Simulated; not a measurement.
CdS: Cd interstitial (started 2.57 Å from the nearest host atom), symmetric start

Take a 16-atom supercell of CdS in the wurtzite structure (space group P6_3mc, No. 186; a = 4.1962 Å, c = 6.8295 Å) at its relaxed geometry as the base.

It is then changed as follows: a neutral Cd interstitial (started 2.57 Å from the nearest host atom), symmetric start, atoms relaxed at fixed cell.

Calculations: PBE, without spin-orbit coupling. Settings: 5×5×5 k-points, 0.01 eV Fermi–Dirac smearing.

| quantity | base | changed | shift |
|---|---|---|---|
| pressure | 0.0 GPa | 3.5 GPa | +3.5 GPa |
| final site of the added atom | – | nearest S: 3 at 2.79 Å (trigonal pyramidal); 3 host Cd are almost as near | – |

Final structure:

```
CELL_PARAMETERS angstrom
      8.39236     0.00000     0.00000
     -4.19618     7.26799     0.00000
      4.19618     7.26799     6.82953
ATOMIC_POSITIONS crystal
  Cd 0.17027 0.33712 0.99602
  Cd 0.18282 0.84949 0.98384
  Cd 0.67083 0.33712 0.99602
  Cd 0.67083 0.83769 0.99602
  Cd 0.83050 0.65868 0.49768
  Cd 0.83050 0.17414 0.49768
  Cd 0.29847 0.63181 0.53486
  Cd 0.34596 0.17414 0.49768
  S  0.76116 0.93491 0.39135
  S  0.80875 0.47541 0.35792
  S  0.28240 0.93491 0.39135
  S  0.28240 0.45614 0.39135
  S  0.46522 0.29612 0.86567
  S  0.46522 0.80344 0.86567
  S  0.93016 0.26349 0.90318
  S  0.97254 0.80344 0.86567
  Cd 0.28356 0.28356 0.21644
```

Cost of the whole job for the changed cell (relaxation, final SCF and bands): roughly 15 core-minutes.

The cell is small, so the values are those of an ordered compound at a high defect concentration; dilute-limit values will differ. The defect started on the symmetric site and kept its symmetry, so it may sit on a saddle. Seeded moments were not kept for Cd interstitial (started 2.57 Å from the nearest host atom). The defect cell is spin-polarised and ends with 0.0 μB.
